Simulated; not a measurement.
MoTe2 (P-3m1, No. 164, 12 atoms in the cell; start mp-1030319; a measured phase of this formula has another space group), treated with PBEsol (plane waves, PAW).

Run with plane-wave cutoff 520 eV, 12×12×1 k mesh (along the axes of the cell as run), Fermi–Dirac smearing 0.01 eV, no spin polarisation, scalar-relativistic PAW data made under PBE.

Cell (relaxed at this level):

```cif
data_Mo4Te8
_chemical_formula_sum 'Te8 Mo4'
_space_group_name_H-M_alt 'P-3m1'
_space_group_IT_number 164
_space_group_name_Hall '-P 3 2"'
_cell_length_a 3.49301
_cell_length_b 3.49301
_cell_length_c 37.49815
_cell_angle_alpha 90.000
_cell_angle_beta 90.000
_cell_angle_gamma 120.000
loop_
_atom_site_label
_atom_site_type_symbol
_atom_site_symmetry_multiplicity
_atom_site_Wyckoff_symbol
_atom_site_fract_x
_atom_site_fract_y
_atom_site_fract_z
_atom_site_occupancy
Te1 Te 2 d 0.66667 0.33333 0.14158 1
Te2 Te 2 d 0.33333 0.66667 0.23184 1
Te3 Te 2 d 0.33333 0.66667 0.32806 1
Te4 Te 2 d 0.66667 0.33333 0.04528 1
Mo1 Mo 2 d 0.66667 0.33333 0.28001 1
Mo2 Mo 2 d 0.33333 0.66667 0.09343 1
```

Q: Give the computed band gap and Γ–Γ gap.

A: 
band gap: 0.86 eV (on the SCF k mesh)
Γ–Γ gap: 3.07 eV

Note: the relaxation could not lower the start's symmetry, so the cell can be a saddle point above a distorted one; the cell has widely spaced layers and the level no dispersion term, so their spacing and the moduli can rest on weak binding.

Spin–orbit coupling is not included; with these elements it can move the gap by several tenths of an eV or more.

Static lattice: no zero-point or thermal effects.

A start named mp-… is a Materials Project structure, which need not be a measured phase.
